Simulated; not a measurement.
Starting geometry of a relaxation of a model of amorphous Si24O48NaCl, as a machine-learned potential (CHGNet) left it. It is a model cell: composition and starting density were chosen by hand, and all elements were melted together.

```xyz
74
Lattice="10.4109 0.0000 0.0000 0.0000 10.4109 0.0000 0.0000 0.0000 10.4109" Properties=species:S:1:pos:R:3 pbc="T T T"
Si     9.5845     5.1657     4.4885
Si     9.3158     5.3404     1.5502
Si     9.8205     0.0200     1.6261
Si     3.4779     3.4514     1.0714
Si     5.4424     5.5195     7.5518
Si     0.4711     7.8763     0.7161
Si     0.7075     0.7964     6.5539
Si     1.3182     3.7127     5.8250
Si     8.4897     9.9132     7.9019
Si     3.2377     0.2021     8.1404
Si     6.8612     0.5319     1.8020
Si     7.4074     2.0178     9.4902
Si     3.0489     9.4366     0.5223
Si    10.1403     7.2923     8.3570
Si     5.8229     8.6137     8.0165
Si     0.6002     2.6609     1.3871
Si     1.2439     6.4458     6.0132
Si     4.6232     2.8718     8.7445
Si     3.7758     5.3208     5.0392
Si     4.1253     1.0891     2.7296
Si     8.1978     4.9813     9.2065
Si     5.1655     5.4832     2.1790
Si     5.7673     8.1864     0.5773
Si     1.3978     0.7731     3.5996
O      3.6542     1.7850     7.9980
O      5.7925     6.8830     1.5306
O      9.9428     3.8572     1.3797
O      2.8026     6.5847     5.5315
O      0.8065     7.3722     9.5963
O      3.8341     5.0533     1.1667
O      2.5718    10.2086     9.5860
O      1.9082     8.4763     1.1874
O      6.8243     5.2874     8.3786
O      8.8049     5.3970     3.0894
O      6.9105     1.6505     0.6015
O      3.6860     0.1618     1.4599
O      9.6582     0.2571     7.0423
O      3.0209     0.6076     3.8576
O      6.4424     8.2354     9.4987
O      8.0968     0.6273     9.0055
O      4.1767     8.3229     0.1669
O      2.0010    10.3719     7.1085
O      9.3778     5.8481     8.4425
O      9.1450     8.5504     8.4980
O      6.1486     2.3680     8.4935
O      1.1535     5.0058     6.8217
O      0.1752     6.4404     4.7650
O      6.4060     9.4489     1.3416
O      8.3836     3.3425     9.3163
O      5.0819     5.1060     6.0144
O      4.5560     9.6577     7.9178
O      0.0555     6.5239     1.5020
O      1.9131     3.2551     0.6115
O      9.7309     9.0394     0.7616
O      5.2129     7.1588     7.5244
O      4.3798     4.4910     8.3743
O      0.1377     3.8507     4.6764
O      0.6792     7.5488     7.0537
O      0.6205     0.5745     4.9726
O      4.3380     5.7679     3.5905
O      3.8156     2.6623     2.4449
O      5.7416     0.9280     2.9532
O      0.6098    10.0990     2.6788
O      7.0766     9.3474     7.2081
O      8.3981     0.3684     2.3579
O      1.0240     2.4027     6.7505
O     10.3145     1.3191     0.7265
O      8.2376     5.5679     0.3399
O      6.2435     4.3319     2.2009
O      4.3495     2.7492    10.3240
O      1.1048     2.2074     2.8736
O      2.8176     3.9490     5.1351
Na     2.9542     6.1865     9.7693
Cl     8.0773     4.8798     5.7947
```

Method: PBE, scalar-relativistic without spin-orbit coupling (plane waves to 420 eV, PAW). Sampling: the zone centre alone; Fermi-Dirac width 0.02 eV; no spin polarisation. The cell may change its volume, not its shape.

Neighbours within Si-Si 2.60 Å, Si-O 1.90 Å, Si-Na 3.05 Å, Si-Cl 2.56 Å, O-O 1.58 Å, O-Na 2.78 Å, O-Cl 2.02 Å, Na-Na 3.65 Å, Na-Cl 3.22 Å, Cl-Cl 2.45 Å count as bonded. Two cations that share two anions don't count as bonded, nor two that share one unless they lie closer than Si-Si 2.38 Å, Si-Na 2.96 Å, Na-Na 3.55 Å.

Task: What does the relaxation do?

Result: The energy falls by 2 meV/atom in 16 steps, and the largest force component goes from 1.94 to 0.027 eV/Å. The calculation finished and met its thresholds. The volume changes by +0.6 %, to 1135.6 Å³ (the energy change holds a step of up to some meV/atom where a fresh plane-wave basis is taken at the new cell). Stress components of up to 2.9 GPa stay. Mean coordination at one set of cut-offs (metal atoms count anions alone where O, N, F or Cl are present): Si 4.00 to 4.00, O 2.06 to 2.04, Na 4.00 to 3.00. The Cl stays bonded to one Si. A later run seeded with moments lost them.

Task: Which 6 atoms move most, and how (Å, apart from the cell's own change and a common shift)?

Result: 
| atom | dx | dy | dz |
|---|---|---|---|
| Cl74 | -0.04 | -0.43 | -0.03 |
| O47 | -0.21 | -0.05 | 0.22 |
| O52 | -0.10 | 0.15 | 0.18 |
| O27 | 0.16 | 0.14 | -0.09 |
| O58 | 0.11 | -0.06 | 0.12 |
| O29 | -0.10 | -0.09 | 0.11 |
